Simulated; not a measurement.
# CdI2: response to strain

The parent structure is CdI$_{2}$ in the CdI2 type structure (space group P-3m1, No. 164; layered, stacked along the Cartesian z axis).

```
CdI2
1.0
    4.24228     0.00000     0.00000
   -2.12114     3.67393     0.00000
    0.00000     0.00000     6.82527
Cd I
1 2
Direct
  0.00000   0.00000   0.00000
  0.33333   0.66667   0.25350
  0.66667   0.33333   0.74650
```

Cartesian axes are those of the cell as printed.

Strains are applied to the cell and any free atomic positions relax; under biaxial strain the out-of-plane vector relaxes too.

The values are results of PBE-D3(BJ), PAW, 420 eV (spin-orbit coupling left out), earlier PAW set, not measurements.

### Question
Only one of these has a direct gap. Which?
A) biaxial strain −0.58 %, plane normal [001], relaxed out of plane
B) uniaxial strain ε_zz = +2.33 %
C) uniaxial strain ε_xx = −4.42 %
D) biaxial strain +4.29 %, plane normal [001], relaxed out of plane
E) biaxial strain −2.12 %, plane normal [001], relaxed out of plane

### Answer
D, biaxial strain +4.29 %, plane normal [001], relaxed out of plane. Computed: biaxial strain −2.12 %, plane normal [001], relaxed out of plane: indirect, A → k = (0, 0.444, -0.400) in the run's primitive reciprocal basis; uniaxial strain ε_xx = −4.42 %: indirect, A → k = (0.444, 0, -0.400) in the run's primitive reciprocal basis; biaxial strain +4.29 %, plane normal [001], relaxed out of plane: direct at Γ; biaxial strain −0.58 %, plane normal [001], relaxed out of plane: indirect, k = (0, 0.111, 0.200) in the run's primitive reciprocal basis → k = (0, 0.444, -0.400) in the run's primitive reciprocal basis; uniaxial strain ε_zz = +2.33 %: indirect, k = (0, 0.111, -0.200) in the run's primitive reciprocal basis → k = (0, 0.444, 0.400) in the run's primitive reciprocal basis

Spin-orbit coupling, missing from the scalar runs, can matter with I. Whether these cells are dynamically stable was not tested. k-point labels follow each cell's own Brillouin zone.
